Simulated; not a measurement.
Worked example: self-consistent single point of cubic fluorite ZrO2 with the Zr atom moved off its site (which lowers the symmetry to I4mm; 3 atoms in the cell) in the unnamed code.

Computed with PBE (plane waves, PAW; the unnamed code).

```xyz
3
Lattice="0.0000 2.5577 2.5577 2.5577 0.0000 2.5577 2.5577 2.5577 0.0000" Properties=species:S:1:pos:R:3 pbc="T T T"
Zr     0.0000     0.0000     0.0500
O      1.2789     1.2789     1.2789
O      3.8366     3.8366     3.8366
```

Reference input (self-consistent single point, DFT, PBE, plane waves, default PAW files): basis.ecutwfc = 420 eV; kpoints.mp_grid.grid = 8 8 8; hamiltonian.xc = pbe; hamiltonian.pseudopotentials = {kind: paw} (the program's default PAW files); scf.occupations.method = fermi_dirac; scf.occupations.width = 0.01 eV. This run's input differs from it in these lines:

Unnamed-code input:
```diff
@@ -13,3 +13,3 @@
 kpoints:
-  mp_grid: { grid: [8, 8, 8] }
+  mp_grid: { grid: [18, 18, 18], shift: [0.5, 0.5, 0.5] }
 hamiltonian:
```

Log, with long lists cut:

```
SCF iter   1: F=—  HF=-5323.815012 eV  |F-HF|=—  |Δ(HF+E_count)|=         —  Δρ=2.21e-3  dr2=1.10e-3  ethr=1.77e-3  ⟨swp⟩=6.1  Hψ=116959  notcnv=0
all-band conjugate gradients solve this SCF's bands
preconditioner: auto → none
SCF iter   2: F=—  HF=-5323.814929 eV  |F-HF|=—  |Δ(HF+E_count)|=   8.27e-5  Δρ=1.52e-3  dr2=6.16e-4  ethr=4.57e-6  ⟨swp⟩=2.1  Hψ=61523  notcnv=0
SCF iter   3: F=—  HF=-5323.814808 eV  |F-HF|=—  |Δ(HF+E_count)|=   1.21e-4  Δρ=5.94e-4  dr2=2.10e-5  ethr=2.57e-6  ⟨swp⟩=2.0  Hψ=40146  notcnv=0
SCF iter   4: F=—  HF=-5323.814925 eV  |F-HF|=—  |Δ(HF+E_count)|=   1.17e-4  Δρ=1.69e-4  dr2=1.79e-6  ethr=8.76e-8  ⟨swp⟩=2.0  Hψ=42727  notcnv=0
iter 5 did not close the SCF: its close was put off for the readings that it lacked (scf_convergence_deferred on its scf_iter line)
SCF iter   5: F=-5323.814933 eV  HF=-5323.814932 eV  |F-HF|=7.90e-8  |Δ(HF+E_count)|=   7.44e-6  Δρ=1.58e-5  dr2=2.51e-8  ethr=7.44e-9  ⟨swp⟩=2.0  Hψ=43367  notcnv=0
SCF iter   6: F=-5323.814933 eV  HF=-5323.814933 eV  |F-HF|=3.48e-9  |Δ(HF+E_count)|=   8.67e-8  Δρ=4.80e-6  dr2=1.86e-9  ethr=1.05e-10  ⟨swp⟩=2.0  Hψ=83825  notcnv=0
SCF 1 converged in 6 iterations: F = -5323.814933 eV  dr2 = 1.86e-9
Free energy (F): -5323.814933 eV
Internal energy: -5323.814933 eV  (E = F + TS)
E sigma→0 (E₀):  -5323.814933 eV
Fermi energy:    13.579231 eV
--- Forces (eV/Å), atoms counted from 1 ---
  atom   1  Zr    -0.00000248    -0.00000248    -0.21606869
  atom   2  O      0.00000384     0.00000384     0.10804006
  atom   3  O     -0.00000130    -0.00000130     0.10803550
--- Stress (GPa, compression-positive) ---
        0.310167       0.000168       0.000158
        0.000168       0.310167       0.000158
        0.000158       0.000158       0.301580
  P = ⅓ Tr σ = 0.3073 GPa (3.073 kbar)
  The stress holds the Pulay correction. Without it, at fixed plane waves, as pw.x and ABINIT print it: P = -0.3776 GPa
```

The run converged in 6 iterations. Against the reference run the free energy stays essentially unchanged (within 1 meV/atom), the pressure stays at 0.31 GPa, the largest force stays at 0.216 eV/Å and the gap on the mesh goes from 3.310 to 3.344 eV.

The starting cell has typed, rounded lattice constants, without a prior relaxation at this level. Its lattice was rescaled by up to half a per cent. One atom was moved a little off its site on purpose. The unnamed code's pressure includes its estimate of the finite-basis (Pulay) stress. Without the estimate this run gives -0.38 GPa. The shifted mesh does not hold Γ, so a gap read on it misses any band edge there.

The mesh has a lower symmetry than the crystal, so small forces and shears that the space group forbids can appear.

Here these symmetry-breaking terms are tiny, and the energy, pressure and main forces agree closely with those of the Γ-centred reference mesh.

Cost on one core of a shared machine: roughly 60 s.
